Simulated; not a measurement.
The starting structures come from a database of crystals and need not be the phases stable at ambient conditions.

By PBEsol, the system below comes out a metal.

The ballistic (Sharvin) conductance counts the channels at the Fermi level: G/A = (e²/h) × channels of both spins per area.

Data:

```
MgPd
1.0
    3.15538     0.00000     0.00000
    0.00000     3.15538     0.00000
    0.00000     0.00000     3.25004
Mg Pd
1 1
Direct
  0.00000   0.00000   0.00000
  0.50000   0.50000   0.50000
```

Space group of this cell: P4/mmm. The cell is strained (lengths along the current scaled by 1.03, ions clamped); by PBEsol its mean pressure is -4.0 GPa.

The current flows along the normal of the first two printed cell vectors, the (001) (indices of the unstrained crystal) plane of the conventional cell. No spin-orbit coupling; the value is a mean over 0.1 eV about the Fermi level.

Question: Estimate the ballistic conductance per area that PBEsol returns for this system.

Answer: 0.83 × 10¹⁵ S/m² for both spins.
